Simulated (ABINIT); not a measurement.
**ABINIT run on MnI₂ (P-3m1, 3 atoms in the cell): self-consistent single point**

Method: PBEsol, norm-conserving pseudopotentials (PseudoDojo nc-sr-04 PBEsol standard) (plane waves; ABINIT).

The input file:

```
# MnI2, PseudoDojo nc-sr-04 PBEsol standard
pp_dirpath "./"
pseudos "Mn.upf, I.upf"
acell 3*1.0
rprim
         7.8774743347    0.0000000450    0.0000000000
        -3.9387372063    6.8220928690    0.0000000000
         0.0000000000    0.0000000000   13.5043608318
natom 3
ntypat 2
znucl 25 53
typat 1 2 2
xred
         0.0000000000    0.0000000000    0.0000000000
         0.3333333333    0.6666666667    0.2308900000
         0.6666666667    0.3333333333    0.7691100000
ecut 48
nsppol 2
spinat
      0 0 4
      0 0 0
      0 0 0
occopt 3
tsmear 0.00183747
nband 23
kptopt 1
ngkpt 5 5 3
nshiftk 1
shiftk 0 0 0
nstep 100
tolvrs 1.0e-11
prtwf 0
prtden 0
```

Log, with long lists cut:

```
 Symmetries : space group P-3 m 1 (#164); Bravais hP (primitive hexag.)

 -outvars: echo values of preprocessed input variables --------
            acell      1.0000000000E+00  1.0000000000E+00  1.0000000000E+00 Bohr
             ecut      4.80000000E+01 Hartree
              ixc     -116133
         kptrlatt        5    0    0      0    5    0      0    0    3
          kptrlen      3.93873717E+01
            natom           3
            nband          23
            ngfft          50      50      90
             nkpt          12
           nspden           2
           nsppol           2
            nstep         100
             nsym          12
           ntypat           2
           occopt           3
            rprim      7.8774743347E+00  4.5000000000E-08  0.0000000000E+00
                      -3.9387372063E+00  6.8220928690E+00  0.0000000000E+00
                       0.0000000000E+00  0.0000000000E+00  1.3504360832E+01
          spgroup         164
           spinat      0.0000000000E+00  0.0000000000E+00  4.0000000000E+00
                       0.0000000000E+00  0.0000000000E+00  0.0000000000E+00
                       0.0000000000E+00  0.0000000000E+00  0.0000000000E+00
           tolvrs      1.00000000E-11
           tsmear      1.83747000E-03 Hartree
            typat      1  2  2
             xred      0.0000000000E+00  0.0000000000E+00  0.0000000000E+00
                       3.3333333333E-01  6.6666666667E-01  2.3089000000E-01
                       6.6666666667E-01  3.3333333333E-01  7.6911000000E-01
            znucl       25.00000   53.00000

== DATASET  1 ==================================================================

 Real(R)+Recip(G) space primitive vectors, cartesian coordinates (Bohr,Bohr^-1):
 R(1)=  7.8774743  0.0000000  0.0000000  G(1)=  0.1269442  0.0732913  0.0000000
 R(2)= -3.9387372  6.8220929  0.0000000  G(2)= -0.0000000  0.1465826  0.0000000
 R(3)=  0.0000000  0.0000000 13.5043608  G(3)=  0.0000000  0.0000000  0.0740502
 Unit cell volume ucvol=  7.2573599E+02 bohr^3
 Angles (23,13,12)=  9.00000000E+01  9.00000000E+01  1.20000000E+02 degrees

 getcut: wavevector=  0.0000  0.0000  0.0000  ngfft=  50  50  90
         ecut(hartree)=     48.000   => boxcut(ratio)=   2.03570

12 -116133 2 -1 1448                          pspcod,pspxc,lmax,lloc,mmax
     nproj     2     2     2     0

12 -116133 3 -1 1182                          pspcod,pspxc,lmax,lloc,mmax
     nproj     2     2     2     2

   1.50461449E+03                                ecore*ucvol(ha*bohr**3)

_setup2: Arith. and geom. avg. npw (full set) are   11527.533   11527.530

--- !BeginCycle
solver: {iscf: 7, nstep: 100, nline: 4, wfoptalg: 0, }
tolerances: {tolvrs: 1.00E-11, }
...

     iter   Etot(hartree)     deltaE(h) residm    vres2    magn
 ETOT  1  -134.19084292982    -1.34E+02 1.85E-01 8.79E+02 2.402
 ETOT  2  -128.50685070121     5.68E+00 2.33E-02 1.46E+05 0.292
 ETOT  3  -134.37870578224    -5.87E+00 5.99E-03 7.78E+03 3.512
 ETOT  4  -134.68360734268    -3.05E-01 6.10E-03 9.17E+02 4.828
 ETOT  5  -134.69184362069    -8.24E-03 1.28E-03 8.17E+02 4.913
 ETOT  6  -134.70695292406    -1.51E-02 2.56E-04 6.90E+02 5.000
   [... 10 lines left out ...]
 ETOT 17  -134.73055191263    -1.65E-10 4.34E-07 1.07E-07 5.000
 ETOT 18  -134.73055191263     4.26E-13 7.73E-07 7.44E-09 5.000
 ETOT 19  -134.73055191263     6.05E-12 1.43E-07 9.36E-10 5.000
 ETOT 20  -134.73055191264    -1.70E-11 2.60E-07 1.03E-10 5.000
 ETOT 21  -134.73055191264     3.72E-12 6.75E-08 8.47E-12 5.000

 At SCF step   21       vres2   =  8.47E-12 < tolvrs=  1.00E-11 =>converged.

 Cartesian components of stress tensor (hartree/bohr^3)
  sigma(1 1)=  6.68212527E-05  sigma(3 2)=  0.00000000E+00
  sigma(2 2)=  6.68212527E-05  sigma(3 1)=  0.00000000E+00
  sigma(3 3)=  4.89422625E-05  sigma(2 1)= -9.06085064E-15

 Integrated electronic and magnetization densities in atomic spheres:
 Radius=ratsph(iatom), smearing ratsm=  0.0000. Diff(up-dn)=approximate z local magnetic moment.
 Atom    Radius    up_density   dn_density  Total(up+dn)  Diff(up-dn)
    1   2.00000     8.453694     4.283301     12.736995     4.170393
    2   2.00000     1.466152     1.404293      2.870445     0.061859
    3   2.00000     1.466152     1.404293      2.870445     0.061859
  Sum:             11.385998     7.091887     18.477885     4.294111
 Total magnetization (from the atomic spheres):             4.294111
 Total magnetization (exact up - dn):                       4.999999

 ----iterations are completed or convergence reached----

 reduced coordinates (array xred) for    3 atoms
       0.000000000000      0.000000000000      0.000000000000
       0.333333333333      0.666666666667      0.230890000000
       0.666666666667      0.333333333333      0.769110000000
 cartesian forces (eV/Angstrom) at end:
    1      0.00000000000000    -0.00000000000000    -0.00000000000000
    2     -0.00000000000000     0.00000000000000    -0.24683714585259
    3      0.00000000000000    -0.00000000000000     0.24683714585259
 frms,max,avg= 1.1636015E-01 2.4683715E-01   0.000E+00  0.000E+00  0.000E+00 e/A
 length scales=  1.000000000000  1.000000000000  1.000000000000 bohr
              =  0.529177208590  0.529177208590  0.529177208590 angstroms
 Fermi (or HOMO) energy (hartree) =   0.10693   Average Vxc (hartree)=  -0.31276
 Magnetization (Bohr magneton)=  4.99999860E+00
 Total spin up =  1.69999993E+01   Total spin down =  1.20000007E+01
 Eigenvalues (hartree) for nkpt=  12  k points, SPIN UP:
 kpt#   1, nband= 23, wtk=  0.01333, kpt=  0.0000  0.0000  0.0000 (reduced coord)
  -2.89031   -1.75152   -1.75152   -1.75152   -0.38946   -0.36479   -0.08103   -0.04039
  -0.04039   -0.01157   -0.01157   -0.00155    0.04944    0.05143    0.05143    0.08336
   0.08336    0.18461    0.22835    0.30410    0.30410    0.35472    0.40042
      occupation numbers for kpt#   1
   1.00000    1.00000    1.00000    1.00000    1.00000    1.00000    1.00000    1.00000
   1.00000    1.00000    1.00000    1.00000    1.00000    1.00000    1.00000    1.00000
   1.00000    0.00000    0.00000    0.00000    0.00000    0.00000    0.00000
 prteigrs : prtvol=0 or 1, do not print more k-points.

 Eigenvalues (hartree) for nkpt=  12  k points, SPIN DOWN:
 kpt#   1, nband= 23, wtk=  0.01333, kpt=  0.0000  0.0000  0.0000 (reduced coord)
  -2.73054   -1.58270   -1.58270   -1.58251   -0.38413   -0.36074   -0.06379    0.02069
   0.02069    0.05396    0.05666    0.05666    0.13979    0.13979    0.14358    0.17593
   0.17593    0.20950    0.24361    0.33014    0.33014    0.37965    0.42452
      occupation numbers for kpt#   1
   1.00000    1.00000    1.00000    1.00000    1.00000    1.00000    1.00000    1.00000
   1.00000    1.00000    1.00000    1.00000    0.00000    0.00000    0.00000    0.00000
   0.00000    0.00000    0.00000    0.00000    0.00000    0.00000    0.00000
 prteigrs : prtvol=0 or 1, do not print more k-points.

--- !EnergyTerms
comment             : Components of total free energy in Hartree
kinetic             :  5.49745742430118E+01
hartree             :  5.81410443297072E+01
xc                  : -2.60918019820961E+01
Ewald energy        : -5.79584254794054E+01
psp_core            :  2.07322569226929E+00
local_psp           : -1.62156975179773E+02
non_local_psp       : -3.71219350086986E+00
internal            : -1.34730551877157E+02
'-kT*entropy'       : -3.54841193941964E-08
total_energy        : -1.34730551912641E+02
total_energy_eV     : -3.66620476576452E+03
band_energy         : -1.71439831412149E+01
...

-Cartesian components of stress tensor (GPa)         [Pressure= -1.7906E+00 GPa]
- sigma(1 1)=  1.96594880E+00  sigma(3 2)=  0.00000000E+00
- sigma(2 2)=  1.96594880E+00  sigma(3 1)=  0.00000000E+00
- sigma(3 3)=  1.43993083E+00  sigma(2 1)= -2.66579384E-10

 Calculation completed.
```

The run converged in 21 iterations.

The starting cell comes from a database of computed structures (which also holds hypothetical and non-ambient phases and stackings), without a prior relaxation at this level. With one magnetic atom in the cell only a parallel order is possible.

Cost on one core of a shared machine: roughly 6 min.
